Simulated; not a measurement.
Start from KNbO$_{3}$ (space group P4mm, No. 99).

```
KNbO3
1.0
    3.96946     0.00000     0.00000
    0.00000     3.96946     0.00000
    0.00000     0.00000     4.06675
Nb K O
1 1 3
Direct
  0.50000   0.50000   0.44851
  0.00000   0.00000   0.93368
  0.50000   0.50000   0.90579
  0.50000   0.00000   0.40901
  0.00000   0.50000   0.40901
```

Levels (PAW): PBEsol (420 eV, scalar-relativistic without spin-orbit coupling); r2SCAN (500 eV, spin-orbit coupling left out).

Its gap is 1.57 eV with PBEsol and 2.01 eV with r2SCAN.

One thing is altered: cell and atoms relaxed at a pressure of 10 GPa.

With PBEsol the gap becomes 1.63 eV.

Problem. If the r2SCAN correction stayed the same, what would the r2SCAN gap be, and what does the r2SCAN run give?

Solution. A rigid correction of +0.44 eV gives 2.07 eV. The r2SCAN run gives 2.09 eV, so the two effects roughly add.

Single points use the geometry relaxed with PBEsol. Load acts through the strain it causes; cell and atoms are relaxed under it. Stability against distortions was not tested. No other phases were tried under pressure. This is not the structure that KNbO3 has at room temperature and ambient pressure.
